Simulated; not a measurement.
# (AlP)6/(GaP)10 zinc blende (001) superlattice on AlP

A (001) superlattice of 6 double layers of AlP and 10 of GaP (both in the zinc blende type), in-plane lattice that of AlP; the cell holds Al6P16Ga10. Offsets are the edge of GaP less that of AlP.

Values marked by level come from PBE (plane waves to 420 eV, PAW); HSE06 (plane waves to 420 eV, PAW). Geometries and values that name no level are of the first. Scalar-relativistic, without spin–orbit coupling; PBE gaps are too small against experiment. Its k-point mesh 6×6×1, Fermi–Dirac width 0.01 eV. HSE06 ran on meshes of its own (5×5×4); its edges and gaps are taken over the mesh and over extra points off it, mostly where PBE has its edges.

period: 44.01 Å
in-plane lattice vector: 3.895 Å
PBE gap of the superlattice over the mesh and listed points off it: 1.30 eV
valence offset, GaP less AlP (PBE): +0.49 eV
conduction offset, GaP less AlP (PBE): +0.42 eV
alignment (PBE): type II (staggered)
valence offset, GaP less AlP (HSE06 edges on the PBE line-up): +0.53 eV
conduction offset, GaP less AlP (HSE06 edges on the PBE line-up): +0.54 eV
alignment (HSE06 edges on the PBE line-up): type II (staggered)

```yaml
crystal:
  lattice:
    - [3.89517, 0.00000, 0.00000]
    - [0.00000, 3.89517, 0.00000]
    - [0.00000, 0.00000, 44.01498]
  atoms:
    - { symbol: Al, position: [0.00000, 0.00000, 0.99994] }
    - { symbol: P, position: [0.50000, 0.00000, 0.03119] }
    - { symbol: Al, position: [0.50000, 0.50000, 0.06245] }
    - { symbol: P, position: [0.00000, 0.50000, 0.09372] }
    - { symbol: Al, position: [0.00000, 0.00000, 0.12499] }
    - { symbol: P, position: [0.50000, 0.00000, 0.15625] }
    - { symbol: Al, position: [0.50000, 0.50000, 0.18751] }
    - { symbol: P, position: [0.00000, 0.50000, 0.21878] }
    - { symbol: Al, position: [0.00000, 0.00000, 0.25005] }
    - { symbol: P, position: [0.50000, 0.00000, 0.28131] }
    - { symbol: Al, position: [0.50000, 0.50000, 0.31256] }
    - { symbol: P, position: [0.00000, 0.50000, 0.34370] }
    - { symbol: Ga, position: [0.00000, 0.00000, 0.37506] }
    - { symbol: P, position: [0.50000, 0.00000, 0.40631] }
    - { symbol: Ga, position: [0.50000, 0.50000, 0.43755] }
    - { symbol: P, position: [0.00000, 0.50000, 0.46879] }
    - { symbol: Ga, position: [0.00000, 0.00000, 0.50003] }
    - { symbol: P, position: [0.50000, 0.00000, 0.53128] }
    - { symbol: Ga, position: [0.50000, 0.50000, 0.56252] }
    - { symbol: P, position: [0.00000, 0.50000, 0.59376] }
    - { symbol: Ga, position: [0.00000, 0.00000, 0.62501] }
    - { symbol: P, position: [0.50000, 0.00000, 0.65625] }
    - { symbol: Ga, position: [0.50000, 0.50000, 0.68749] }
    - { symbol: P, position: [0.00000, 0.50000, 0.71874] }
    - { symbol: Ga, position: [0.00000, 0.00000, 0.74998] }
    - { symbol: P, position: [0.50000, 0.00000, 0.78122] }
    - { symbol: Ga, position: [0.50000, 0.50000, 0.81247] }
    - { symbol: P, position: [0.00000, 0.50000, 0.84371] }
    - { symbol: Ga, position: [0.00000, 0.00000, 0.87495] }
    - { symbol: P, position: [0.50000, 0.00000, 0.90619] }
    - { symbol: Ga, position: [0.50000, 0.50000, 0.93744] }
    - { symbol: P, position: [0.00000, 0.50000, 0.96880] }
```
